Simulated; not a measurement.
**KMgF3: response to strain**

Take KMgF3 in the cubic perovskite structure (space group Pm-3m, No. 221) as the base.

```
CELL_PARAMETERS angstrom
      4.05412     0.00000     0.00000
      0.00000     4.05412     0.00000
      0.00000     0.00000     4.05412
ATOMIC_POSITIONS crystal
  K  0.00000 0.00000 0.00000
  Mg 0.50000 0.50000 0.50000
  F  0.50000 0.00000 0.50000
  F  0.00000 0.50000 0.50000
  F  0.50000 0.50000 0.00000
```

Cartesian axes are those of the cell as printed.

Strains are applied to the cell and any free atomic positions relax; under biaxial strain the out-of-plane vector relaxes too.

All numbers come from PBE (PAW; 420 eV plane waves; without spin-orbit coupling).

| biaxial strain, plane normal [001], relaxed out of plane (%) | out-of-plane strain (%) |
|---|---|
| -3 | 2.13 |
| -2.4 | 1.67 |
| -1.8 | 1.23 |
| -1.2 | 0.80 |
| -0.6 | ? |
| 0 | 0.00 |

Fit ε⊥ = −νε + γε² (strains in %) to the rows shown and predict the withheld row.

Least squares on the printed values gives ν = 0.64 (the biaxial Poisson response) and γ = 0.023 (largest residual 0.00 %); this predicts 0.39 %, and the run gives 0.40 %, in agreement.

Whether these cells are dynamically stable was not tested.
